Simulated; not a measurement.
Consider Li in the bcc (W type) structure (space group Im-3m, No. 229; a = 3.4775 Å).

The other end (x = 1) is K in the bcc (W type) structure (space group Im-3m, No. 229): 76.40 Å³/atom, gap zero.

Level of theory: Kohn–Sham DFT with the r2SCAN functional, run with PAW and 500 eV plane waves, spin-orbit coupling left out.

For the base:

The shortest interatomic distance is 3.012 Å.

It is then changed as follows: K replaces 50.0 % of the Li, ordered in a cell of 4 atoms (starting symmetry Fd-3m) and fully relaxed.

Tabulated Pauling electronegativity and covalent radius: Li 0.98, 1.28 Å; K 0.82, 2.03 Å.

Starting cell:

```yaml
crystal:
  lattice:
    - [-4.60136, -4.60136, 0.00000]
    - [-4.60136, 0.00000, -4.60136]
    - [0.00000, -4.60136, -4.60136]
  atoms:
    - { symbol: Li, position: [0.00000, 0.00000, 0.00000] }
    - { symbol: Li, position: [0.25000, 0.25000, 0.25000] }
    - { symbol: K, position: [0.50000, 0.50000, 0.50000] }
    - { symbol: K, position: [0.75000, 0.75000, 0.75000] }
```

Problem. Predict the new shortest interatomic distance and mixing energy.

Solution. The shortest interatomic distance grows by 0.859 Å to 3.871 Å; the mixing energy comes out as +0.15 eV/atom (to 0.01 eV only: unlike meshes or grids).

These are small ordered cells, not random alloys; other orderings at the same x differ. Stability against distortions was not tested.
